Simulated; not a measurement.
Base system: SnS (space group Cmcm, No. 63; a = 4.0547 Å, b = 11.3473 Å, c = 4.0599 Å; a molecular crystal).

All numbers come from DFT with PBE-D3(BJ), PAW potentials and a 420 eV plane-wave cutoff, no spin-orbit coupling, earlier PAW set.

One change was made to it. Results:

```
quantity                          base    after
-----------------------------  -------  -------
band gap                       0.18 eV     zero
shortest interatomic distance  2.599 Å  2.366 Å
```

Problem. Which of these changes matches the shifts?
A) pressure 75 GPa
B) pressure −1 GPa
C) pressure 3 GPa
D) pressure 15 GPa
E) pressure −2 GPa

Solution. A, pressure 75 GPa. For comparison, the shortest interatomic distance in the other runs: pressure 3 GPa gives 2.590 Å; pressure −1 GPa gives 2.601 Å; pressure −2 GPa gives 2.600 Å; pressure 15 GPa gives 2.545 Å.

A case with no gap was solved on a k-mesh chosen for an insulator, which is coarse for it. From pressure 75 GPa on, the axis ratios lie over 15 % from the base's, so the cell there is far from its starting form. Load acts through the strain it causes; cell and atoms are relaxed under it. Whether these cells are dynamically stable was not tested. Competing high-pressure phases were not computed. The final runs are not spin-polarised. The program warned that a D3 coordination switch lies within reach, so dispersion energies are less smooth here. The zero or small gap of SnS can change with the level of theory.
